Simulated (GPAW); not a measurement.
GPAW run on CsI (Pm-3m, 16 atoms in the cell): self-consistent single point.

Level of theory: PBEsol, GPAW PAW datasets PBEsol (made by gpaw-setup) (plane waves; GPAW).

The change in words: 2 x 2 x 2 supercell; kpts: 3 3 3 → 2 2 2. Reference geometry:
```
CsI
1.0
    4.55629     0.00000     0.00000
    0.00000     4.55629     0.00000
    0.00000     0.00000     4.55629
Cs I
1 1
Direct
  0.00000   0.00000   0.00000
  0.50000   0.50000   0.50000
```

Reference input (self-consistent single point, DFT PBEsol, plane waves, GPAW PAW datasets PBEsol (made by gpaw-setup)): mode = pw; ecut = 600 eV; xc = PBEsol; kpts = 3 3 3; mesh shift (steps) = 0 0 0; occupations.name = fermi-dirac; occupations.width = 0.01 eV; nbands = -8; convergence.forces = 0.001 eV/Å; convergence.bands = -6; symmetry.symmorphic = false; symmetry.tolerance = 0.0005. This run's input differs from it in these lines:

```diff
@@ -4,8 +4,22 @@
 
-atoms = Atoms(['Cs', 'I'],
-              cell=[[4.556290, 0.000000, 0.000000],
-                    [0.000000, 4.556290, 0.000000],
-                    [0.000000, 0.000000, 4.556290]],
+atoms = Atoms(['Cs', 'Cs', 'Cs', 'Cs', 'Cs', 'Cs', 'Cs', 'Cs', 'I', 'I', 'I', 'I', 'I', 'I', 'I', 'I'],
+              cell=[[9.112580, 0.000000, 0.000000],
+                    [0.000000, 9.112580, 0.000000],
+                    [0.000000, 0.000000, 9.112580]],
               positions=[[0.000000, 0.000000, 0.000000],
-                         [2.278145, 2.278145, 2.278145]],
+                         [0.000000, 0.000000, 4.556290],
+                         [0.000000, 4.556290, 0.000000],
+                         [0.000000, 4.556290, 4.556290],
+                         [4.556290, 0.000000, 0.000000],
+                         [4.556290, 0.000000, 4.556290],
+                         [4.556290, 4.556290, 0.000000],
+                         [4.556290, 4.556290, 4.556290],
+                         [2.278145, 2.278145, 2.278145],
+                         [2.278145, 2.278145, 6.834435],
+                         [2.278145, 6.834435, 2.278145],
+                         [2.278145, 6.834435, 6.834435],
+                         [6.834435, 2.278145, 2.278145],
+                         [6.834435, 2.278145, 6.834435],
+                         [6.834435, 6.834435, 2.278145],
+                         [6.834435, 6.834435, 6.834435]],
               pbc=True)
@@ -14,3 +28,3 @@
             xc='PBEsol',
-            kpts=(3, 3, 3),
+            kpts={'size': (2, 2, 2), 'gamma': True},
             occupations=FermiDirac(0.01),
```

The program printed (abridged):

```
     iter     time        total  log10-change:
                         energy   eigst   dens  force
iter:   1 --:--:--   -47.674233   -0.75
iter:   2 --:--:--   -47.393858   -1.81  -1.27
iter:   3 --:--:--   -46.234859   -2.03  -1.31
iter:   4 --:--:--   -45.865834   -2.02  -1.48
iter:   5 --:--:--   -45.867686   -2.67  -1.68
iter:   6 --:--:--   -45.835284c  -2.89  -2.10
iter:   7 --:--:--   -45.833207c  -3.13  -2.33
iter:   8 --:--:--   -45.828659c  -3.11  -2.30
iter:   9 --:--:--   -45.828293c  -3.24  -2.99
iter:  10 --:--:--   -45.828826c  -3.14  -3.09
iter:  11 --:--:--   -45.828359c  -3.15  -2.82
   [... lines left out ...]
iter: 100 --:--:--   -45.828302c  -2.96  -13.02c

Did not converge!

Here are some tips:

1) Make sure the geometry and spin-state is physically sound.
2) Use less aggressive density mixing.
3) Solve the eigenvalue problem more accurately at each scf-step.
4) Use a smoother distribution function for the occupation numbers.
5) Try adding more empty states.
6) Use enough k-points.
7) Don't let your structure optimization algorithm take too large steps.
8) Solve the Poisson equation more accurately.
9) Better initial guess for the wave functions.

See details here:

    https://gpaw.readthedocs.io/documentation/convergence.html
Traceback (most recent call last):
   [... frames left out ...]
gpaw.KohnShamConvergenceError: Did not converge!  See text output for help.
```

The run ended unconverged after 100 iterations. 

The starting cell has typed, rounded lattice constants, without a prior relaxation at this level. Its lattice was rescaled by up to half a per cent.

Cost on one core of a shared machine: roughly 20 min.
